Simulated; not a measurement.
**Effect of x(Si) = 0.75, 8 atoms, Cmcm on Ge**

Start from Ge in the diamond structure (space group Fd-3m, No. 227; a = 5.676 Å).

The other end (x = 1) is Si in the diamond structure (space group Fd-3m, No. 227): 20.05 Å³/atom, gap 0.47 eV.

The change: Si replaces 75.0 % of the Ge, ordered in a cell of 8 atoms (starting symmetry Cmcm) and fully relaxed.

Method: PBEsol (plane waves to 420 eV, PAW, without spin-orbit coupling). k-mesh 5×5×9 (Γ-centred); smearing 0.05 eV (Fermi–Dirac), for the changed cell.

The volume per atom shrinks by 2.21 Å³ (22.86 Å³ → 20.65 Å³) and the density drops by 2.123 g/cm³ to 3.15 g/cm³. The shortest interatomic distance drops by 0.099 Å to 2.359 Å and the band gap becomes 0.36 eV (base: zero). The gap character (in this cell's own zone, which can be folded) amounts to indirect, Γ → k = (0.200, -0.200, 0) in the run's primitive reciprocal basis (a point of the 5×5×9 mesh; the true minimum can lie between mesh points, with a slightly smaller gap) and the electron mass amounts to 1.0 mₑ along k, 0.19 mₑ across (off the special points). The hole mass is 2.4 mₑ along a, 0.25 mₑ along b, 0.068 mₑ along c (at Γ) and the valence-band top at Γ (three highest levels, from the VBM) comes out as 0.00, -0.07, -0.08 eV. The mixing energy comes out as +0.01 eV/atom (to 0.01 eV only: unlike meshes or grids) and the deviation of the volume from the linear (Vegard-type) interpolation is -0.5 %.

Cost of the whole job for the changed cell (relaxation, final SCF and bands): roughly 2.3 core-minutes.

These are small ordered cells, not random alloys; other orderings at the same x differ. Masses are band curvatures over ±0.01 Å⁻¹ around the edge. Along k means along the line from Γ to the band edge. Whether these cells are dynamically stable was not tested. A zero or small gap of Ge can be the functional's error rather than a property of the material. k-point labels follow each cell's own Brillouin zone.

The program is a code for electronic structure.
